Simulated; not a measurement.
Starting structure for H on the 1x1 (111) surface of fcc Cu, one in a 1x1 cell, started at the site 'hollow Cu-Cu-Cu over Cu at depth 4.1 Å'.

```yaml
crystal:
  lattice:
    - [2.56680, 0.00000, 0.00000]
    - [-1.28340, 2.22291, 0.00000]
    - [0.00000, 0.00000, 25.50000]
  atoms:
    - { symbol: Cu, position: [0.33333, 0.66667, 0.37817] }
    - { symbol: Cu, position: [0.66667, 0.33333, 0.45940] }
    - { symbol: Cu, position: [0.00000, 0.00000, 0.54060] }
    - { symbol: Cu, position: [0.33333, 0.66667, 0.62183] }
    - { symbol: H, position: [0.66667, 0.33333, 0.65242] }
```

These are PBE (plane waves to 420 eV, PAW) values and carry that method's errors.

Set-up: 5 atoms, 6.2 Å thick at the start under the adsorbate (thin: gaps and levels are the slab's own); mesh 12x12x1; 0.1 eV smearing; dipole correction on; 2 atoms held, the rest relaxed; held to the start's symmetry, so lower structures may exist; no spin, no spin-orbit, no U, no dispersion correction. Held atoms (counted from 1): 1, 2.

Task: Which atoms move most when this structure relaxes, how far, and what energy is gained?

Result: the energy falls by 0.033 eV. At the end it is bonded to 3 Cu. In PBE it is, or lies within 0.03 eV of, the lowest of the starts that converged. Moves over a fifth of the largest (Å, atoms counted from 1):

| atom | Δx | Δy | Δz |
|---|---|---|---|
| H5 | 0.00 | 0.00 | 0.19 |
| Cu4 | 0.00 | 0.00 | 0.13 |

Path of the relaxation:

```
step  E − E_final (eV)  largest force component (eV/Å)
----  ----------------  ------------------------------
1                0.033                           0.360
2                0.010                           0.194
3                0.000                           0.037
4                0.000                           0.012
```
